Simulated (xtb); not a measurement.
xtb 6.7.1, GFN2-xTB: Ni(fmdH)2(tmeda) (C[N]1(C)CC[N](C)(C)->[Ni]<-123([NH]C=[NH]->2)[NH]C=[NH]->3), charge 0, multiplicity 3, 37 atoms. The geometry is a generated start, not checked to be a minimum at this level.

* **method**: GFN2-xTB
* **--acc**: 1 (default)
* **--etemp (K)**: 300 (default)
* **detailed input (--input)**: none: ANC optimiser, Lindh (1995) Hessian, microcycle=20, maxdispl=1.0, hlow=0.01 (default)
* **basis functions**: 88
* **valence electrons**: 94

Charge 0 and multiplicity 3 are set for this test and not shown to be the ground state. GFN-xTB has no spin term: --uhf 2 sets the occupations alone.

The structure is relaxed from this start with --opt LEVEL for the levels crude, sloppy, loose, lax, normal, tight, vtight, extreme, once each. Up to the end of the extreme run atoms move by at most 0.058 Å along an axis.

### Question
Which level is enough to come within 1 meV of the tightest end point?

### Answer
lax: 4 cycles against 17, ending 0.71 meV above.

| level | cycles | energy above the extreme run (meV) | gradient norm (eV/Å) |
|---|---|---|---|
| crude | 1 | 2.8 | 0.19 |
| sloppy | 1 | 2.8 | 0.19 |
| loose | 1 | 2.8 | 0.19 |
| lax | 4 | 0.71 | 0.088 |
| normal | 7 | 0.059 | 0.011 |
| tight | 8 | 0.043 | 0.0099 |
| vtight | 14 | under 0.01 | 0.0027 |
| extreme | 17 | — | 0.0016 |
